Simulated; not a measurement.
**Worked example: self-consistent single point of a (001) slab of TaS2 (cut from a parent of space group no. 164; 6 atoms in the cell) in the unnamed code**

Method: LDA (PW92), PAW files made with PBE (plane waves; the unnamed code).

Input as run:

Unnamed-code input:
```yaml
# TaS2
crystal:
  lattice:
    - [3.306069, 0.000000, 0.000000]
    - [-1.653035, 2.863140, 0.000000]
    - [0.000000, 0.000000, 21.199100]
  atoms:
    - { symbol: Ta, position: [0.000000, 0.000000, 0.354524] }
    - { symbol: Ta, position: [0.000000, 0.000000, 0.645476] }
    - { symbol: S, position: [0.666667, 0.333333, 0.283031] }
    - { symbol: S, position: [0.333333, 0.666667, 0.426018] }
    - { symbol: S, position: [0.666667, 0.333333, 0.573982] }
    - { symbol: S, position: [0.333333, 0.666667, 0.716969] }
kpoints:
  mp_grid:
    grid: [8, 8, 1]
hamiltonian:
  xc: lda
  pseudopotentials:
    paw: { folder: ./paw }
    kind: paw
scf:
  occupations:
    method: cold
    width: 0.1
output:
  forces: true
  eigenvalues: true
  stress: true
```

The program printed (abridged):

```
WARN the atoms were moved onto the symmetric positions of the space group found under crystal.symmetry.tolerance 1.0e-5 (fractional …
WARN basis.ecutwfc = 420 eV, the default
WARN dft: RAYON_NUM_THREADS=1 ignored (pool sized by the plan → 1); use --threads N
Pseudopotentials: kind: paw
Pseudopotential: Ta, paw, valence charge 13
Pseudopotential: S, paw, valence charge 6
Crystal: 6 atoms, lattice volume = 200.665 Å³
Basis set: ecut = 420 eV, 4007 PW (Γ)
Bands: 31, of which v1, the nominal top of the filled ones, is band 25 counted from 1 (24 counted from 0)
Symmetry: 12 space group operations
Space group: P-3m1 (ITA 164), of the structure as read, at distance tolerance 5.9e-5 Å
k-points: 10 of 64
PAW frozen core: Ta, regenerated for the run's functional, and the local potential with it
PAW frozen core: S, regenerated for the run's functional, and the local potential with it
Initial density: superposition of atomic densities (neutral atoms: chi_scale 0, normalization atom)
Initial wavefunctions: pseudopotential atomic-orbital guess
Eigensolver: davidson
Functional: x = slater, c = lda
SCF iter   1: F=—  HF=-22852.384794 eV  |F-HF|=—  |Δ(HF+E_count)|=         —  Δρ=3.57e-2  dr2=3.31e0  ethr=3.10e-3  ⟨swp⟩=9.0  Hψ=1833  notcnv=0  defer=1
all-band conjugate gradients solve this SCF's bands
preconditioner: auto → LDOS
SCF iter   2: F=—  HF=-22851.727208 eV  |F-HF|=—  |Δ(HF+E_count)|=   6.58e-1  S|Δr|=    0.00e0  Δρ=2.27e-2  dr2=1.62e0  ethr=3.10e-3  ⟨swp⟩=3.6  Hψ=920  notcnv=0  defer=11
SCF iter   3: F=—  HF=-22851.275675 eV  |F-HF|=—  |Δ(HF+E_count)|=   4.52e-1  S|Δr|=    0.00e0  Δρ=7.05e-3  dr2=1.57e-1  ethr=3.10e-3  ⟨swp⟩=2.6  Hψ=533  notcnv=0  defer=11
SCF iter   4: F=—  HF=-22851.239202 eV  |F-HF|=—  |Δ(HF+E_count)|=   3.65e-2  S|Δr|=    0.00e0  Δρ=1.74e-3  dr2=9.88e-3  ethr=3.14e-4  ⟨swp⟩=2.2  Hψ=565  notcnv=0  defer=11
SCF iter   5: F=—  HF=-22851.238175 eV  |F-HF|=—  |Δ(HF+E_count)|=   1.03e-3  S|Δr|=    0.00e0  Δρ=3.30e-4  dr2=4.40e-4  ethr=1.98e-5  ⟨swp⟩=2.5  Hψ=533  notcnv=0  defer=11
SCF iter   6: F=—  HF=-22851.238124 eV  |F-HF|=—  |Δ(HF+E_count)|=   5.09e-5  S|Δr|=    0.00e0  Δρ=9.79e-5  dr2=5.32e-5  ethr=8.81e-7  ⟨swp⟩=3.0  Hψ=666  notcnv=0  defer=11
SCF iter   7: F=—  HF=-22851.238098 eV  |F-HF|=—  |Δ(HF+E_count)|=   2.61e-5  S|Δr|=    0.00e0  Δρ=3.32e-5  dr2=9.12e-6  ethr=1.06e-7  ⟨swp⟩=2.9  Hψ=588  notcnv=0  defer=11
SCF iter   8: F=—  HF=-22851.238096 eV  |F-HF|=—  |Δ(HF+E_count)|=   1.06e-6  S|Δr|=    0.00e0  Δρ=9.89e-6  dr2=1.33e-6  ethr=1.82e-8  ⟨swp⟩=2.9  Hψ=567  notcnv=0  defer=11
SCF iter   9: F=—  HF=-22851.238097 eV  |F-HF|=—  |Δ(HF+E_count)|=   9.12e-8  S|Δr|=    0.00e0  Δρ=3.93e-6  dr2=1.89e-7  ethr=2.65e-9  ⟨swp⟩=2.2  Hψ=396  notcnv=0  defer=11
SCF iter  10: F=-22851.238097 eV  HF=-22851.238097 eV  |F-HF|=7.64e-11  |Δ(HF+E_count)|=   5.37e-9  S|Δr|=    0.00e0  Δρ=9.37e-7  dr2=2.53e-9  ethr=2.00e-10  ⟨swp⟩=15.0  Hψ=1599  notcnv=0
SCF 1 converged in 10 iterations: F = -22851.238097 eV  dr2 = 2.53e-9
SCF converged after 10 iterations
Stability not checked (fill_not_monotonic)
Free energy (F): -22851.238097 eV
Harris-Foulkes:  -22851.238097 eV  (|F-HF|=7.64e-11)
Internal energy: -22851.232367 eV  (E = F + TS)
E sigma→0 (E₀):  -22851.236187 eV
Entropy (-TS):   -0.005730 eV (-0.955 meV/atom)
Fermi energy:    3.524819 eV
--- Per-component energies (eV) ---
  E_band       = -721.573236
  E_kinetic    = 1214.364217
  E_local      = -20889.628782  (includes V_loc(G=0)·N_el)
  E_nonlocal   = 131.785337
  E_hartree    = 9940.370395
  E_xc         = -991.255589
  E_vxc        = -801.749644  (∫ρ·V_xc dr)
  E_paw        = -18423.668253  (= ΣΔE_a)
  E_vpaw       = -257.084967  (= ΣTr[D̂ρ^β])
  E_aug_tail   = 0.000215  (compensation charges beyond the density's cutoff)
  E_ewald      = 6165.669309
  E_core_change = 1.130785  (= ΣΔE_core)
  E_smearing   = -0.005730  (= −TS)
  E_closure    = 0.000000  (closes the sum)
  Σ components = -22851.238097   (vs F -22851.238097, Δ=0.00e0)
--- Forces (eV/Å), atoms counted from 1 ---
  atom   1  Ta     0.00000000    -0.00000000     0.03078501
  atom   2  Ta     0.00000000     0.00000000    -0.03078501
  atom   3  S      0.00000000     0.00000000    -0.18947672
  atom   4  S     -0.00000000    -0.00000000     0.30990773
  atom   5  S      0.00000000     0.00000000    -0.30990773
  atom   6  S     -0.00000000    -0.00000000     0.18947672
  max |Σ_I F_I| component: 2.31e-18 eV/Å
--- Stress (GPa, compression-positive) ---
        0.210956      -0.000000      -0.000000
       -0.000000       0.210956      -0.000000
       -0.000000      -0.000000       0.462858
  P = ⅓ Tr σ = 0.2949 GPa (2.949 kbar)
  The stress holds the Pulay correction. Without it, at fixed plane waves, as pw.x and ABINIT print it: P = 0.2721 GPa
--- Band table (eV; the first three rows and the last of 10) ---
  k-point 0: bands = ["-65.0675", "-65.0675", "-31.5649", "-31.5648", "-31.4921", "-31.4921", "-31.4921", "-31.4921", "-11.3561", "-11.2586", "-9.7732", "-9.6008", "-3.0940", "-2.6018", "-0.3342", "-0.3342", "-0.3257", "-0.3257", "0.4608", "1.3915", [...]
  k-point 1: bands = ["-65.0651", "-65.0651", "-31.5551", "-31.5551", "-31.5432", "-31.5432", "-31.5037", "-31.5037", "-11.1071", "-11.0090", "-9.7368", "-9.5803", "-2.8035", "-2.3203", "-1.0743", "-0.8762", "-0.2172", "-0.2027", "1.0974", "1.3858", [...]
  k-point 2: bands = ["-65.0595", "-65.0595", "-31.6651", "-31.6651", "-31.5318", "-31.5318", "-31.5310", "-31.5310", "-10.4603", "-10.3647", "-9.6300", "-9.5142", "-2.2183", "-1.8458", "-1.5831", "-1.2830", "-0.6820", "-0.5557", "-0.1043", [...]
  k-point 9: bands = ["-65.0499", "-65.0499", "-31.7705", "-31.7705", "-31.6785", "-31.6785", "-31.4901", "-31.4901", "-9.3479", "-9.3256", "-9.0710", "-9.0557", "-2.5352", "-2.5062", "-1.7968", "-1.7774", "-1.2101", "-1.1737", "-0.2592", "-0.2121", [...]
```

The run converged in 10 iterations.

The starting cell comes from a database of computed structures (which also holds hypothetical and non-ambient phases and stackings), without a prior relaxation at this level. The slab is cut from that crystal, and its faces are unrelaxed. Its lattice was rescaled in the plane by a random factor within 2.5 % of one. Spin-orbit coupling is off. Spin polarisation is off.
